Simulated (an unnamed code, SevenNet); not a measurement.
For HfGe₂ (Cmcm, No. 63, 6 atoms in the cell; start mp-13683), the machine-learned potential SevenNet-l3i5 (trained on PBE and PBE+U data) gives:

```
Item                                 Result
---------------------------  --------------
equilibrium volume per atom   18.15 Å³/atom
enthalpy of formation        -0.482 eV/atom
```

Q: What does LDA in the unnamed code (PAW) give for the same quantities?

A: 
- equilibrium volume per atom: 16.95 Å³/atom (shrinks by 6.6 %)
- formation enthalpy: -0.577 eV/atom (moves by -0.095 eV/atom)

Changes are worked out from the printed values.

Unless a cell is named, each level is at its own relaxed cell (SevenNet-l3i5 18.15, LDA 16.95 Å³/atom).

Levels without +SOC leave out spin–orbit coupling, which shifts energies and cells of such heavy elements.

Caveats: the relaxation could not lower the start's symmetry, so the cell can be a saddle point above a distorted one (SevenNet-l3i5, LDA). The unnamed code's density-functional and Hartree–Fock values are scalar-relativistic unless marked +SOC, with PAW data made under PBE.

A start named mp-… is a Materials Project structure, which need not be a measured phase.

The unnamed code is a program for electronic structure.
